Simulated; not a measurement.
Consider a 32-atom cell of (Al,Ga)As started in the zinc blende structure, site fractions Al 0.625, Ga 0.375, short-range order -0.07 in the first shell of the mixed sites (0 is random, a negative value favours unlike neighbours), space group C2 at the end. Its start:

```yaml
crystal:
  lattice:
    - [-5.73787, 5.73787, 5.73784]
    - [5.73787, -5.73789, 5.73787]
    - [5.73787, 5.73789, -5.73787]
  atoms:
    - { symbol: Al, position: [0.00010, 0.25000, 0.74998] }
    - { symbol: Al, position: [0.00004, 0.49994, 0.50009] }
    - { symbol: Ga, position: [0.00008, 0.75001, 0.25032] }
    - { symbol: Al, position: [0.24986, 0.99982, 0.74989] }
    - { symbol: Al, position: [0.00016, 0.00042, 0.00003] }
    - { symbol: Al, position: [0.25000, 0.24995, 0.49995] }
    - { symbol: Al, position: [0.25014, 0.50003, 0.24996] }
    - { symbol: Al, position: [0.49990, 0.74988, 0.74991] }
    - { symbol: Ga, position: [0.25000, 0.74966, 0.99966] }
    - { symbol: Al, position: [0.49984, 0.99987, 0.50027] }
    - { symbol: Ga, position: [0.49992, 0.25025, 0.24993] }
    - { symbol: Ga, position: [0.74970, 0.49971, 0.74973] }
    - { symbol: Al, position: [0.49996, 0.50006, 0.99990] }
    - { symbol: Al, position: [0.75000, 0.75015, 0.50015] }
    - { symbol: Ga, position: [0.75030, 0.00004, 0.25002] }
    - { symbol: Ga, position: [0.75000, 0.24999, 0.99999] }
    - { symbol: As, position: [0.25000, 0.49948, 0.00008] }
    - { symbol: As, position: [0.25000, 0.75008, 0.74948] }
    - { symbol: As, position: [0.25065, 0.00058, 0.50051] }
    - { symbol: As, position: [0.49970, 0.25002, 0.99965] }
    - { symbol: As, position: [0.24935, 0.24986, 0.24994] }
    - { symbol: As, position: [0.49956, 0.50007, 0.75014] }
    - { symbol: As, position: [0.50004, 0.75005, 0.49998] }
    - { symbol: As, position: [0.75000, 0.99956, 0.99961] }
    - { symbol: As, position: [0.50000, 0.00006, 0.25050] }
    - { symbol: As, position: [0.75000, 0.24962, 0.74956] }
    - { symbol: As, position: [0.75050, 0.50039, 0.49998] }
    - { symbol: As, position: [0.00000, 0.75050, 0.00006] }
    - { symbol: As, position: [0.74950, 0.74947, 0.24988] }
    - { symbol: As, position: [0.99996, 0.99994, 0.75001] }
    - { symbol: As, position: [0.00044, 0.25058, 0.50051] }
    - { symbol: As, position: [0.00030, 0.49995, 0.25032] }
```

The mixing enthalpy is taken against the end members in the zinc blende type, relaxed in the same cell and mesh.

Computed with PBE (plane waves to 420 eV, PAW). No spin–orbit coupling; PBE gaps are too small against experiment. Its k-point mesh 3×3×3, Fermi–Dirac width 0.01 eV.

```tsv
end member	weight	volume per atom (Å³)	PBE gap (eV)
AlAs	0.625	23.52	1.51
GaAs	0.375	23.70	0.16
```

Task: Predict the alloy's volume, bond lengths, mixing enthalpy and gap.

Result: 
| Property | Result |
|---|---|
| volume per atom | 23.57 Å³ |
| Al–As bonds | 2.480 Å on average, from 2.478 to 2.482 (40) |
| As–Ga bonds | 2.489 Å on average, from 2.487 to 2.491 (24) |
| mixing enthalpy per site of the mixed sublattice | 6 meV |
| departure of the mean lattice parameter from Vegard's line | under 0.15 %, inside the noise of the relaxations |
| PBE gap over the mesh and listed points off it | 1.12 eV |
